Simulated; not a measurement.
**CsI, response to strain**

Base system: CsI in the CsCl type structure (space group Pm-3m, No. 221).

```xyz
2
Lattice="4.6669 0.0000 0.0000 0.0000 4.6669 0.0000 0.0000 0.0000 4.6669" Properties=species:S:1:pos:R:3 pbc="T T T"
Cs     0.0000     0.0000     0.0000
I      2.3335     2.3335     2.3335
```

Cartesian axes are those of the cell as printed.

Strains are applied to the cell and any free atomic positions relax; under biaxial strain the out-of-plane vector relaxes too; under stress the whole cell relaxes.

Levels (PAW): PBE (420 eV, no spin-orbit coupling); r2SCAN (500 eV, without spin-orbit coupling).

The base cell above is that of PBE; each level relaxes its own structures.

| case | shift of the gap caused by the change, PBE | shift of the gap caused by the change, r2SCAN |
|---|---|---|
| biaxial strain −1.76 %, plane normal [001], relaxed out of plane | +0.04 eV | -0.04 eV |
| biaxial strain −1.47 %, plane normal [001], relaxed out of plane | +0.03 eV | -0.02 eV |
| biaxial strain +1.46 %, plane normal [001], relaxed out of plane | -0.12 eV | -0.15 eV |
| biaxial strain +2.46 %, plane normal [111], relaxed out of plane | -0.08 eV | -0.12 eV |
| isotropic strain −5.96 % | +0.30 eV | -0.17 eV |
| isotropic strain −5.13 % | +0.35 eV | -0.12 eV |
| isotropic strain +1.40 % | -0.12 eV | -0.14 eV |
| isotropic strain +2.32 % | -0.19 eV | -0.23 eV |
| strain tensor (xx, yy, zz, yz, xz, xy) = (−0.10, +0.72, −0.07, +1.94, −2.01, +0.26) % | -0.02 eV | -0.04 eV |
| strain tensor (xx, yy, zz, yz, xz, xy) = (−1.44, −0.41, −0.73, +0.22, −0.12, +0.16) % | +0.05 eV | +0.05 eV |
| uniaxial stress, 2 GPa compression along x | -0.31 eV | -0.44 eV |

The two levels differ by at most about 0.47 eV. They disagree on the order of isotropic strain −5.96 % and biaxial strain −1.76 %, plane normal [001], relaxed out of plane and of several more pairs.

Spin-orbit coupling, missing from the scalar runs, can matter with I. Beyond what the load breaks, stability against distortions was not tested.
